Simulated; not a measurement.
# Ge: transverse stress against strain

Ge (diamond, Fd-3m, 23.909 Å³/atom at rest, cube axes along x, y and z) under a strain ε along a cube axis (axis z), the other axes held. PBE in a plane-wave DFT program (PAW, default set), 420 eV, 14×14×14 Γ-centred mesh, Fermi-Dirac smearing 0.05 eV; ions are relaxed within the symmetry of each cell. Stress is positive for a compressed cell.

Here s stands for strain and y for stress xx.

| strain (%) | stress xx (GPa) |
|---|---|
| -3.00 | ? |
| -1.50 | 0.58 |
| -1.00 | 0.38 |
| -0.50 | 0.18 |
| 0.00 | -0.01 |
| 0.50 | -0.18 |
| 1.00 | -0.35 |
| 1.50 | -0.52 |

Taking a straight line for y over the 7 complete rows: Means: s 0, y 0.011. About the means, the sum of products is -2.5600 and the sum of squares of s is 7.0000; the slope is their ratio. Least squares gives y = 0.011 - 0.3657·s. Residuals (row less fit): 0.020, 0.003, -0.014, -0.021, -0.008, 0.005, 0.018; standard error 0.017 (degrees of freedom: 5). The slope gives the elastic constant C12 = 37 ± 0.6 GPa.

**Question.** Estimate the missing y (s = -3.00); what did the run itself give?

**Answer.** y = 0.011 - 0.3657 × (-3.0) = 1.108 GPa. The calculation gives 1.26 GPa, 0.152 GPa above the prediction (8.5 % of the range of y in the table). The row lies outside the fitted rows, so this is an extrapolation. From the scatter of the fitted rows alone, a prediction at this place has a standard error of 0.027 GPa, so the miss is 5.6 times that.

One order more, fitted to all 13 runs of the series, follows each within 0.01, so the miss is the next term of a smooth law. This level leaves no gap over 0.05 eV at strain -3.00, -0.50, 0.00, 0.50, 1.00, 1.50, where the mesh may be coarse. Rows are the converged runs of the series near zero and its far end; series whose fitted rows scatter by over a few per cent of the range, as at a crossing or softening among them, aren't shown in this form. Most that stay on the fit to the last digits aren't either.
